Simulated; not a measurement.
```yaml
crystal:
  lattice:
    - [3.31285, 0.00000, 0.00000]
    - [-1.65642, 2.86901, 0.00000]
    - [0.00000, 0.00000, 46.10000]
  atoms:
    - { symbol: S, position: [0.66667, 0.33333, 0.18526] }
    - { symbol: Ta, position: [0.33333, 0.66667, 0.21937] }
    - { symbol: S, position: [0.66667, 0.33333, 0.25318] }
    - { symbol: S, position: [0.66667, 0.33333, 0.32576] }
    - { symbol: Ta, position: [0.33333, 0.66667, 0.35969] }
    - { symbol: S, position: [0.66667, 0.33333, 0.39359] }
    - { symbol: S, position: [0.66667, 0.33333, 0.46608] }
    - { symbol: Ta, position: [0.33333, 0.66667, 0.50000] }
    - { symbol: S, position: [0.66667, 0.33333, 0.53392] }
    - { symbol: S, position: [0.66667, 0.33333, 0.60641] }
    - { symbol: Ta, position: [0.33333, 0.66667, 0.64031] }
    - { symbol: S, position: [0.66667, 0.33333, 0.67424] }
    - { symbol: S, position: [0.66667, 0.33333, 0.74682] }
    - { symbol: Ta, position: [0.33333, 0.66667, 0.78063] }
    - { symbol: S, position: [0.66667, 0.33333, 0.81474] }
```

Level of theory: PBE+D3(BJ) (plane waves to 420 eV, PAW). No spin–orbit coupling; the runs are not spin-polarised. Its k-point mesh 12×12×1, Fermi–Dirac width 0.05 eV. A dipole correction is on.

Name the layers and their stacking, and give its main results.

5 layers of TaS2, started at parallel, no shift (TaS2 trigonal-prismatic (1H); facing S atop S, which symmetry holds and which is mostly a maximum against sliding).
The step of the vacuum level across the stack (top less bottom) is 0.00 eV and the work functions of the lower and upper faces is 5.95 and 5.95 eV.
